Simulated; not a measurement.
Band offset of SrO/MgS (001) on SrO by the potential line-up, from a (001) superlattice of 6 layers of SrO and 6 of MgS (both in the rock salt type), in-plane lattice that of SrO; the cell holds Sr6O6Mg6S6. Offsets are the edge of MgS less that of SrO.

Levels used, each named beside its values: PBE (plane waves to 420 eV, PAW); HSE06 (plane waves to 420 eV, PAW). Geometries and values that name no level are of the first. Scalar-relativistic, without spin–orbit coupling; PBE gaps are too small against experiment. Its k-point mesh 7×7×1, Fermi–Dirac width 0.01 eV. HSE06 ran on the bulk crystals with a 6×6×4 mesh; its edges and gaps are taken over the mesh and over extra points off it, mostly where PBE has its edges.

| quantity (eV) | SrO | MgS |
|---|---|---|
| valence edge over the bulk's mean potential (HSE06) | 4.371 | 2.877 |
| conduction edge over the same (HSE06) | 9.169 | 6.617 |

In the superlattice the mean electrostatic potential energy in MgS lies +3.507 eV against that in SrO (PBE).

Problem. Work out the offsets and the type of alignment.

Solution. The HSE06 bulk edges are joined by the PBE line-up, which takes the step in potential to be the same in both functionals. Valence: 2.877 − (4.371) + (+3.507) = +2.01 eV. Conduction: 6.617 − (9.169) + (+3.507) = +0.96 eV. The junction is type II (staggered).
